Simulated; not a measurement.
Step 5 of the relaxation of O on the Te site in monolayer Te3, charge 0: positions (Å) and forces (eV/Å). Method: PBE, PAW (plane waves to 420 eV). 3×3×1 Γ-centred k-points, no spin polarisation. The relaxation began from host sites, with small random moves.

```
27
Lattice="12.7159 0.0000 0.0000 -6.3580 11.0123 0.0000 0.0000 0.0000 20.0000" Properties=species:S:1:pos:R:3:forces:R:3 pbc="T T T"
O     -0.4021    -0.3840     9.9081   -0.4650    0.5755    0.0645
Te    -0.0299     2.2253    11.6862   -0.0642    0.3484    0.2141
Te     1.9996     1.1390     8.2571    0.2353    0.2026   -0.2951
Te    -2.0602     3.6173    10.0325    0.0190    0.1743    0.1499
Te    -2.1286     6.1084    11.7990   -0.1013   -0.0808   -0.1054
Te    -0.0021     4.8649     8.1875   -0.0115   -0.0340    0.0128
Te    -4.2431     7.3949    10.0248    0.1771    0.0039    0.1791
Te    -4.4991     9.9055    11.6451    0.2703   -0.3013    0.2662
Te    -2.1323     8.5747     8.1859   -0.0295   -0.0018    0.0190
Te     4.1377     0.0134     9.9842   -0.2623    0.0148   -0.0304
Te     4.2116     2.4302    11.8175   -0.0779   -0.0501   -0.0071
Te     6.3558     1.2192     8.1900    0.0697   -0.0412    0.0533
Te     2.0620     3.5612     9.9969   -0.1106   -0.2454   -0.0272
Te     2.1267     6.1142    11.8004    0.0438    0.1151   -0.0253
Te     4.2274     4.8886     8.1949    0.0692    0.1104    0.0380
Te     0.0055     7.3420    10.0191    0.1220    0.0566   -0.0431
Te     0.0028     9.7820    11.8107    0.1135    0.0126   -0.0815
Te     2.1214     8.5667     8.1834   -0.0532   -0.0423    0.0446
Te     8.4965     0.0056     9.9886   -0.2736    0.0316    0.0290
Te     8.4891     2.4372    11.8177   -0.0071   -0.0162   -0.0306
Te    11.0016     0.9601     8.4901    0.0733    0.2226   -0.1935
Te     6.3613     3.6785     9.9705    0.0428    0.0664   -0.0281
Te     6.3581     6.1301    11.8125   -0.0171   -0.0223   -0.0353
Te     8.4670     4.8908     8.1900   -0.0174   -0.0073    0.0492
Te     4.2529     7.3612     9.9904   -0.1272   -0.2758   -0.0073
Te     4.6931    10.0516    11.4908   -0.0257   -0.0218    0.7175
Te     6.3483     9.1577     8.5402    0.4070   -0.7949   -0.9271
```

The cell's energy here lies 1.43 eV above the relaxed end, reached after 49 steps.
